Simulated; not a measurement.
A structure of Zr-slab on WSe2 (a run towards one local minimum of the spacing) (WSe2 trigonal-prismatic (1H); facing Zr atop Se, held by symmetry; layers strained to one cell) off equilibrium:

```
CELL_PARAMETERS angstrom
      3.28548     0.00000     0.00000
     -1.64274     2.84531     0.00000
      0.00000     0.00000    31.94000
ATOMIC_POSITIONS crystal
  Se 0.66667 0.33333 0.28178
  W  0.33333 0.66667 0.33438
  Se 0.66667 0.33333 0.38698
  Zr 0.66667 0.33333 0.47777
  Zr 0.00000 0.00000 0.55792
  Zr 0.66667 0.33333 0.63807
  Zr 0.00000 0.00000 0.71822
```

The numbers are results of PBE (plane waves to 420 eV, PAW), not measurements. No spin–orbit coupling. Its k-point mesh 15×15×1, Fermi–Dirac width 0.05 eV. A dipole correction is on.

Task: What forces act on the atoms (eV/Å, in the order given)?

Result: 
```tsv
atom	Fx	Fy	Fz
Se1	0.000	0.000	-0.204
W2	0.000	0.000	-0.373
Se3	0.000	0.000	0.691
Zr4	0.000	0.000	0.104
Zr5	0.000	0.000	-0.360
Zr6	0.000	0.000	0.681
Zr7	0.000	0.000	-0.539
```
